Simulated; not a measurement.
Consider a 64-atom cell of (Si,Ge) started in the diamond structure, site fractions Si 0.500, Ge 0.500, short-range order +0.34 among the nearest mixed sites of the first mixed sublattice (0 is random, a negative value favours unlike neighbours), space group P1 at the end. Its start:

```xyz
64
Lattice="11.2284 -0.0015 0.0012 -0.0015 11.2291 0.0004 0.0012 0.0004 11.2289" Properties=species:S:1:pos:R:3 pbc="T T T"
Ge     5.5749     0.0428    -0.0072
Ge     8.3587     2.8606    -0.0198
Si     8.3974     0.0092     2.8918
Ge     0.0530     0.0289     0.0466
Si     2.8441     2.8252     0.0485
Si     5.5606     5.5623    -0.0311
Ge     8.4505     8.3638    -0.0179
Ge     2.7661     0.0026     2.8167
Si     5.5768     2.8564     2.7741
Ge     8.4053     5.6223     2.8228
Si     5.6493    -0.0342     5.5727
Ge     8.4716     2.8073     5.6146
Ge     8.4474    -0.0273     8.3500
Ge    -0.0143     5.6449    -0.0428
Ge     2.8502     8.3713    -0.0352
Si     0.0479     2.7909     2.8512
Si     2.8604     5.5666     2.8575
Si     5.6169     8.4014     2.9133
Ge    -0.0378    -0.0483     5.5880
Ge     2.8357     2.8852     5.6161
Si     5.5797     5.6533     5.6510
Si     8.3709     8.4204     5.6494
Ge     2.8593     0.0198     8.4489
Si     5.5713     2.8848     8.4380
Si     8.3961     5.6195     8.3842
Ge     0.0209     8.4390     2.8489
Si     0.0498     5.6024     5.6459
Si     2.7800     8.3510     5.5866
Ge    -0.0182     2.8768     8.3918
Si     2.8381     5.6400     8.3801
Ge     5.6052     8.3441     8.3988
Si    -0.0242     8.3503     8.3421
Ge     7.0118     1.4142     1.4664
Ge     9.8571     4.1738     1.4229
Si     9.8481     1.3966     4.1756
Si     1.4370     1.4858     1.4268
Si     4.2015     4.2231     1.4056
Ge     6.9262     7.0111     1.3968
Ge     9.7893     9.8591     1.4471
Ge     4.2561     1.4190     4.2130
Ge     6.9495     4.2042     4.2460
Ge     9.8283     7.0184     4.2996
Ge     6.9566     1.4259     7.0114
Si     9.8151     4.2951     7.0018
Ge     9.8183     1.4113     9.8244
Ge     1.4450     6.9709     1.4388
Ge     4.2388     9.7896     1.4475
Si     1.3826     4.2465     4.1999
Si     4.2063     6.9989     4.2373
Si     7.0368     9.8011     4.2390
Ge     1.4019     1.4099     6.9939
Si     4.2364     4.2801     7.0466
Si     7.0361     6.9764     6.9891
Si     9.8231     9.7261     6.9866
Si     4.2090     1.5168     9.8384
Si     6.9708     4.2650     9.7714
Si     9.8091     6.9977     9.7106
Si     1.4428     9.7982     4.2663
Si     1.4194     6.9989     7.0061
Ge     4.2144     9.8008     6.9570
Ge     1.4800     4.2225     9.8197
Si     4.2211     6.9243     9.8021
Ge     7.0074     9.8114     9.8118
Ge     1.3685     9.7806     9.7797
```

The mixing enthalpy is taken against the end members in the diamond type, relaxed in the same cell and mesh.

All values below come from PBE (plane waves to 420 eV, PAW). No spin–orbit coupling; PBE gaps are too small against experiment. Its k-point mesh 2×2×2 shifted by 0.5, 0.5, 0.5, Fermi–Dirac width 0.01 eV.

```tsv
end member	weight	volume per atom (Å³)	PBE gap (eV)
Si	0.500	20.46	0.61
Ge	0.500	23.89	0.00
```

Question: Predict the alloy's volume, bond lengths, mixing enthalpy and gap.

Answer: 
- volume per atom = 21.99 Å³
- Ge–Ge bonds (within 1.22 times the sum of covalent radii) = 2.464 Å on average, from 2.446 to 2.482 (43)
- Si–Si bonds (within 1.22 times the sum of covalent radii) = 2.390 Å on average, from 2.364 to 2.410 (43)
- Ge–Si bonds (within 1.22 times the sum of covalent radii) = 2.425 Å on average, from 2.394 to 2.454 (42)
- mixing enthalpy per site of the mixed sublattice = 16 meV
- departure of the mean lattice parameter from Vegard's line = -0.2 %
- PBE gap over the mesh and listed points off it = 0.53 eV
